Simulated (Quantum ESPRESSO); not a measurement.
# Quantum ESPRESSO run on a sheet of W₂C (3 atoms in the cell): self-consistent single point

Computed with PBE, SSSP 1.1.2 efficiency (PBE) pseudopotentials (plane waves; Quantum ESPRESSO).

The input file:

```fortran
&CONTROL
 calculation = 'scf'
 prefix = 'W2C'
 outdir = './tmp'
 pseudo_dir = './'
 tprnfor = .true.
 tstress = .true.
/
&SYSTEM
 ibrav = 0
 nat = 3
 ntyp = 2
 ecutwfc = 45
 ecutrho = 360
 occupations = 'smearing'
 smearing = 'cold'
 degauss = 0.0147
/
&ELECTRONS
 conv_thr = 1e-10
 mixing_beta = 0.3
/
ATOMIC_SPECIES
C     12.0110  C.pbe-n-kjpaw_psl.1.0.0.UPF
W    183.8400  W_pbe_v1.2.uspp.F.UPF
ATOMIC_POSITIONS {bohr}
C     0.000000000    0.000000000   15.629312505
W     0.000000000    3.331442397   18.030537562
W     2.885113747    1.665721198   13.228087449
K_POINTS {automatic}
12 12 1  0 0 0
CELL_PARAMETERS {angstrom}
   3.053472892     0.000000000     0.000000000
  -1.526736446     2.644385094     0.000000000
   0.000000000     0.000000000    16.541352000
```

The program printed (abridged):

```
     file C.pbe-n-kjpaw_psl.1.0.0.UPF: wavefunction(s)  2S 2P renormalized
     Message from routine setup:
     using ibrav=0 with symmetry is DISCOURAGED, use correct ibrav instead
     G-vector sticks info
     --------------------
     sticks:   dense  smooth     PW     G-vecs:    dense   smooth      PW
     Sum         823     421    121               103863    36793    6217

     bravais-lattice index     =            0
     lattice parameter (alat)  =       5.7702  a.u.
     unit-cell volume          =     901.3353 (a.u.)^3
     number of atoms/cell      =            3
     number of atomic types    =            2
     number of electrons       =        32.00
     number of Kohn-Sham states=           20
     kinetic-energy cutoff     =      45.0000  Ry
     charge density cutoff     =     360.0000  Ry
     scf convergence threshold =      1.0E-10
     mixing beta               =       0.3000
     number of iterations used =            8  plain     mixing
     Exchange-correlation= SLA  PW   PBE  PBE
                           (   1   4   3   4   0   0   0)

     crystal axes: (cart. coord. in units of alat)
               a(1) = (   1.000000   0.000000   0.000000 )
               a(2) = (  -0.500000   0.866025   0.000000 )
               a(3) = (   0.000000   0.000000   5.417226 )

     reciprocal axes: (cart. coord. in units 2 pi/alat)
               b(1) = (  1.000000  0.577350 -0.000000 )
               b(2) = (  0.000000  1.154701  0.000000 )
               b(3) = (  0.000000 -0.000000  0.184596 )

     ./C.pbe-n-kjpaw_psl.1.0.0.UPF
     Pseudo is Projector augmented-wave + core cor, Zval =  4.0
     Shape of augmentation charge: PSQ
     Using radial grid of 1073 points,  4 beta functions with:
     Q(r) pseudized with 0 coefficients

     ./W_pbe_v1.2.uspp.F.UPF
     Pseudo is Ultrasoft + core correction, Zval = 14.0
     Using radial grid of  923 points,  8 beta functions with:
     Q(r) pseudized with  6 coefficients,  rinner =    1.350   1.350   1.350
                                                       1.350   1.350   1.350
                                                       1.350

     atomic species   valence    mass     pseudopotential
     C                 4.00    12.01100     C ( 1.00)
     W                14.00   183.84000     W ( 1.00)

     12 Sym. Ops., with inversion, found

   Cartesian axes

     site n.     atom                  positions (alat units)
         1        C      tau(   1) = (   0.0000000   0.0000000   2.7086129  )
         2        W      tau(   2) = (   0.0000000   0.5773503   3.1247533  )
         3        W      tau(   3) = (   0.5000000   0.2886751   2.2924724  )

     number of k points=    19  Marzari-Vanderbilt smearing, width (Ry)=  0.0147
                       cart. coord. in units 2pi/alat
        k(    1) = (   0.0000000   0.0000000   0.0000000), wk =   0.0138889
        k(    2) = (   0.0000000   0.0962250   0.0000000), wk =   0.0833333
        k(    3) = (   0.0000000   0.1924501   0.0000000), wk =   0.0833333
   [... 16 lines left out ...]

     Dense  grid:   103863 G-vectors     FFT dimensions: (  36,  36, 192)

     Smooth grid:    36793 G-vectors     FFT dimensions: (  25,  25, 135)

     Initial potential from superposition of free atoms

     starting charge      31.7993, renormalised to      32.0000

     negative rho (up, down):  1.291E-01 0.000E+00

     Self-consistent Calculation

     iteration #  1     ecut=    45.00 Ry     beta= 0.30
     Davidson diagonalization with overlap
     ethr =  1.00E-02,  avg # of iterations =  2.0

     negative rho (up, down):  1.307E-01 0.000E+00

     total energy              =    -336.29591949 Ry
     estimated scf accuracy    <       0.81050800 Ry

     iteration #  2     ecut=    45.00 Ry     beta= 0.30
     Davidson diagonalization with overlap
     ethr =  2.53E-03,  avg # of iterations =  2.7

     negative rho (up, down):  1.322E-01 0.000E+00

     total energy              =    -336.45059754 Ry
     estimated scf accuracy    <       0.11729184 Ry

     iteration #  3     ecut=    45.00 Ry     beta= 0.30
     Davidson diagonalization with overlap
     ethr =  3.67E-04,  avg # of iterations =  2.0

     negative rho (up, down):  1.341E-01 0.000E+00

     total energy              =    -336.46651702 Ry
     estimated scf accuracy    <       0.01333896 Ry

   [... 10 blocks of this kind left out ...]

     iteration # 14     ecut=    45.00 Ry     beta= 0.30
     Davidson diagonalization with overlap
     ethr =  1.04E-11,  avg # of iterations =  2.2

     negative rho (up, down):  1.371E-01 0.000E+00

     total energy              =    -336.46802013 Ry
     estimated scf accuracy    <          1.4E-09 Ry

     iteration # 15     ecut=    45.00 Ry     beta= 0.30
     Davidson diagonalization with overlap
     ethr =  4.24E-12,  avg # of iterations =  2.2

     negative rho (up, down):  1.371E-01 0.000E+00

     End of self-consistent calculation

          k = 0.0000 0.0000 0.0000 (  4603 PWs)   bands (ev):

   -72.2181 -72.1988 -36.7052 -36.3906 -36.0961 -36.0961 -36.0645 -36.0645
   -11.1914  -5.3678  -1.9596  -1.9596  -0.3179   1.4568   1.4568   1.4986
     1.5362   2.9909   2.9909   3.8156

          k = 0.0000 0.0962 0.0000 (  4575 PWs)   bands (ev):

   -72.2159 -72.1972 -36.6972 -36.3915 -36.1279 -36.1057 -36.0941 -36.0695
   -11.0858  -5.1663  -2.2856  -1.9352  -0.2214   1.0761   1.4198   1.6284
     1.6831   2.8658   2.8804   3.9040

   [... 17 blocks of this kind left out ...]

     the Fermi energy is     2.4500 ev

!    total energy              =    -336.46802013 Ry
     estimated scf accuracy    <          8.5E-12 Ry
     smearing contrib. (-TS)   =       0.00182902 Ry
     internal energy E=F+TS    =    -336.46984915 Ry

     The total energy is F=E-TS. E is the sum of the following terms:
     one-electron contribution =   -1288.85381844 Ry
     hartree contribution      =     641.65708521 Ry
     xc contribution           =     -86.65237421 Ry
     ewald contribution        =     403.54895308 Ry
     one-center paw contrib.   =      -6.16969479 Ry

     convergence has been achieved in  15 iterations

     negative rho (up, down):  1.371E-01 0.000E+00

     Forces acting on atoms (cartesian axes, Ry/au):

     atom    1 type  1   force =     0.00000000    0.00000000    0.00000000
     atom    2 type  2   force =     0.00000000   -0.00000000   -0.06993150
     atom    3 type  2   force =     0.00000000    0.00000000    0.06993150

     Total force =     0.098898     Total SCF correction =     0.000014

     negative rho (up, down):  1.371E-01 0.000E+00
          total   stress  (Ry/bohr**3)                   (kbar)     P=      -84.89
  -0.00066255   0.00000000   0.00000000          -97.47        0.00        0.00
   0.00000000  -0.00066255   0.00000000            0.00      -97.47        0.00
   0.00000000   0.00000000  -0.00040606            0.00        0.00      -59.73

   JOB DONE.
```

The run converged in 15 iterations.

The starting cell was generated: these elements placed on a structure prototype, without a prior relaxation; it need not be a known phase or ordering of this composition. Its lattice was rescaled in the plane by a random factor within 2.5 % of one. Spin polarisation is off. Forces in this geometry exceed 1 eV/Å.

Cost on one core of a shared machine: roughly 50 s.
